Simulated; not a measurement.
Consider PtSe₂ in the CdI2 type structure (space group P-3m1, No. 164; layered). Relaxed with PBEsol-D3(BJ), the bulk has a = 3.739 Å and c = 4.630 Å; this c is well below the measured one, as the level binds the layers too tightly.

The change: a free-standing slab of 1 layer (3 atoms, 3 a layer) is cut normal to the stacking axis, with 15 Å of vacuum and the in-plane cell relaxed.

Levels (PAW): PBEsol-D3(BJ) (420 eV, no spin-orbit coupling); r2SCAN (500 eV, spin-orbit coupling left out); HSE06 (420 eV, no spin-orbit coupling).

One geometry, relaxed with PBEsol-D3(BJ), under each level:

| level | band gap | lowest conduction level above the VBM at special points |
|---|---|---|
| PBEsol-D3(BJ) | 1.36 eV | K 1.79 eV; M 2.50 eV; Γ 3.08 eV |
| r2SCAN | 1.62 eV | K 2.01 eV; M 2.73 eV; Γ 3.28 eV |
| HSE06 | [?] | [?] |

### Question
Give the withheld HSE06 results.

### Answer

- HSE06, band gap: 1.96 eV
- HSE06, lowest conduction level above the VBM at special points: K 2.45 eV; M 3.22 eV; Γ 3.75 eV

Single points use the geometry relaxed with PBEsol-D3(BJ). HSE06 was sampled on its mesh, a few special points and the semilocal edge points, so its gap is an upper bound. Spin-orbit coupling, missing from the scalar runs, can matter with Pt. Stability against distortions was not tested. All final runs are without spin polarisation.
